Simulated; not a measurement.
Structures of equal composition on the (0001) surface of wurtzite GaN (Ga plane on top): 2x2 N adatom at H3; 2x2 N adatom at T1; 2x2 N adatom at T4. The slabs share one bottom face, and each structure is named by its start. These are constructed structures in small cells; real faces may alloy, dewet or reconstruct in larger ones, and not all known structures of the face are among them. Slabs of about 14 Å with all that they carry, Fermi-Dirac smearing of 0.025 eV. Bottom of the slabs: H caps. Relaxed from the named starts with such symmetry as they have, on meshes of like density; energies extrapolated to zero smearing; no spin-orbit coupling, no U. Spin-polarised runs, if any, are marked in brackets, and their order is one that fits the cell; the others ran without spin. Where a second, spin-polarised start was run, the lower counts.

Host crystal: wurtzite GaN, with a band gap (PBE, scalar-relativistic without spin-orbit coupling).

All values below come from PBE (plane waves to 420 eV, PAW).

Q: Put the candidates in order of energy per 1x1 cell, lowest first, for PBE.

A: 2x2 N adatom at H3 (0.000 eV, a narrow gap of 0.21 eV by band count), 2x2 N adatom at T4 (0.493 eV, gap 0.25 eV on the mesh), 2x2 N adatom at T1 (0.762 eV [spin, 0.9 μB a cell], no gap over 0.04 eV on the mesh)
